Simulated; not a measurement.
**CuI, response to strain**

Take CuI in the zinc blende structure (space group F-43m, No. 216; a = 5.939 Å) as the base.

Strains are applied to the cell and any free atomic positions relax.

Level of theory: PBEsol (plane waves to 420 eV, PAW, without spin-orbit coupling).

Notes on the quantities. hole mass: degenerate bands, along [100].

```json
[
 {"case": "base", "hole mass": "0.20, 0.64, 0.64 mₑ (at Γ)", "electron mass": "0.14 mₑ (at Γ)", "width of the top valence band": "1.74 eV", "shortest interatomic distance": "2.572 Å"},
 {"case": "isotropic strain −3.00 %", "hole mass": "0.20, 0.53, 0.53 mₑ (at Γ)", "electron mass": "0.15 mₑ (at Γ)", "width of the top valence band": "2.13 eV", "shortest interatomic distance": "2.495 Å"},
 {"case": "isotropic strain −2.00 %", "hole mass": "(withheld)", "electron mass": "0.15 mₑ (at Γ)", "width of the top valence band": "1.99 eV", "shortest interatomic distance": "2.520 Å"},
 {"case": "isotropic strain −1.00 %", "hole mass": "0.20, 0.60, 0.60 mₑ (at Γ)", "electron mass": "0.14 mₑ (at Γ)", "width of the top valence band": "(withheld)", "shortest interatomic distance": "2.546 Å"},
 {"case": "isotropic strain −0.50 %", "hole mass": "0.20, 0.62, 0.62 mₑ (at Γ)", "electron mass": "0.14 mₑ (at Γ)", "width of the top valence band": "1.80 eV", "shortest interatomic distance": "2.559 Å"},
 {"case": "isotropic strain +0.50 %", "hole mass": "(withheld)", "electron mass": "0.14 mₑ (at Γ)", "width of the top valence band": "1.68 eV", "shortest interatomic distance": "2.585 Å"},
 {"case": "isotropic strain +1.00 %", "hole mass": "0.20, 0.68, 0.68 mₑ (at Γ)", "electron mass": "0.14 mₑ (at Γ)", "width of the top valence band": "1.63 eV", "shortest interatomic distance": "2.598 Å"},
 {"case": "isotropic strain +1.50 %", "hole mass": "0.20, 0.70, 0.70 mₑ (at Γ)", "electron mass": "0.14 mₑ (at Γ)", "width of the top valence band": "1.57 eV", "shortest interatomic distance": "2.610 Å"},
 {"case": "isotropic strain +2.00 %", "hole mass": "0.20, 0.72, 0.72 mₑ (at Γ)", "electron mass": "0.14 mₑ (at Γ)", "width of the top valence band": "1.52 eV", "shortest interatomic distance": "2.623 Å"},
 {"case": "isotropic strain +2.50 %", "hole mass": "0.20, 0.74, 0.74 mₑ (at Γ)", "electron mass": "0.14 mₑ (at Γ)", "width of the top valence band": "1.47 eV", "shortest interatomic distance": "2.636 Å"}
]
```

### Question
Fill in the withheld entries from the trend.

### Answer

- isotropic strain −2.00 %, hole mass: 0.20, 0.56, 0.56 mₑ (at Γ)
- isotropic strain −1.00 %, width of the top valence band: 1.86 eV
- isotropic strain +0.50 %, hole mass: 0.20, 0.66, 0.66 mₑ (at Γ)

With I present, leaving out spin-orbit coupling can change the band edges. The levels and masses belong to the bands next to the band gap. Effective masses come from finite differences of ±0.01 Å⁻¹. No phonon test of stability was made. The final runs are not spin-polarised.

The program is a code for electronic structure.
